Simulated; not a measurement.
**Migration barriers: S vacancy in CaS (Fm-3m), neutral cell**

Defect migration in CaS (Fm-3m): S vacancy, neutral cell. Computed with PBE, PAW (plane waves to 420 eV).

Settings: 64 host sites, the relaxed PBE lattice, the Γ point alone, smearing 0.01 eV, spin-restricted, no image-charge correction. Energies are static. The charge state is imposed; whether it is stable for some Fermi level was not computed. Forms of the defect that were not tried may lie lower.

Barriers: single points on a 2×2×2 k-point mesh shifted by half a step at the bands' geometries (they differ from the bands' own by up to 0.33 eV, and are uncertain by about as much).

| Route | Start site over the lowest site run (eV) | Hop (Å) | Forward barrier (eV) | Backward barrier (eV) | Neighbours at the start | Neighbours at the saddle | Saddle order | Forward, on the band's own sampling (eV) |
|---|---|---|---|---|---|---|---|---|
| one S atom jumps into the vacancy from a nearby S site | 0.00 | 4.03 | 3.01 | 3.01 | 6 Ca at 2.85 Å | 2 Ca at 2.48 Å | first order | 2.68 |

Paths come from nudged elastic bands with a climbing image.  
